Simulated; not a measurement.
Input:

```
CELL_PARAMETERS angstrom
     -0.03614     2.66911     2.66911
      2.66911    -0.03614     2.66911
      2.66911     2.66911    -0.03614
ATOMIC_POSITIONS crystal
  Zn 0.99873 0.99873 0.99873
  S  0.25127 0.25127 0.25127
```

All values below come from r2SCAN with spin-orbit coupling, rigid bands (plane waves, PAW). Condition of this run: uniaxial stress along [111] of 2 GPa (compression positive) (the target of the relaxation). Cell: cell and atoms relaxed with r2SCAN, then loaded as said.

Question: What conductivity effective mass (n e² τ/σ, with σ the diagonal element along a cubic axis) do dilute holes have at 300 K?

Answer: 0.64 mₑ. The stress makes the holes strongly anisotropic: much lighter along [111] than across it.

Question: Predict the conductivity mass of dilute electrons at 300 K, from the same diagonal element.

Answer: 0.21 mₑ. Electrons are only slightly anisotropic, a little heavier along [111] than across it.

Question: And the band gap?

Answer: 2.66 eV at this level; semilocal functionals usually fall short of the measured gap.

Rigid bands, one relaxation time for all states, no polarons.
